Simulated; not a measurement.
Cost and result by functional for the surface energy of the (110) surface of zinc-blende InN (a metastable polymorph) in its 1x1 cell (cut with top plane In + N, bottom plane In + N), outermost plane spacing 1.79 Å in the ideal cut, in the program (plane waves, PAW). Single points on the PBE structure, on one kind of machine; costs are rough ratios of the slab run's core time (references not counted) to the cheapest single point. r2SCAN's cost holds its higher cutoff (500 against 420 eV). Differences are taken against HSE06 for comparison alone: no measured value is at hand, so the table doesn't rank accuracy. HSE06 ran on a coarser k-mesh, which lowers its cost and carries part of its shift.

Model: 14-atom slab, In7N7, 10.7 Å thick at the start, 7x5x1 mesh, Fermi-Dirac 0.025 eV, dipole correction, all atoms relaxed; start symmetry kept, larger cells not searched; no spin, no spin-orbit, no U. These notes are the PBE run's.

| functional | relative cost | surface energy (J/m²) | less HSE06 (J/m²) |
|---|---|---|---|
| LDA | 1 | 1.54 | 0.14 |
| RPBE | 1 | 1.11 | -0.29 |
| PBEsol | 1 | 1.41 | 0.00 |
| r2SCAN | 2 | 1.50 | 0.09 |
| HSE06 | 10 | 1.40 | 0.00 |
| PBE (the relaxed run's value) | – | 1.27 | -0.14 |

The values span 0.43 J/m², while the single points' costs differ by a factor of roughly 10. Differences are of unrounded values.

The program is a quantum-chemistry and plane-wave code.
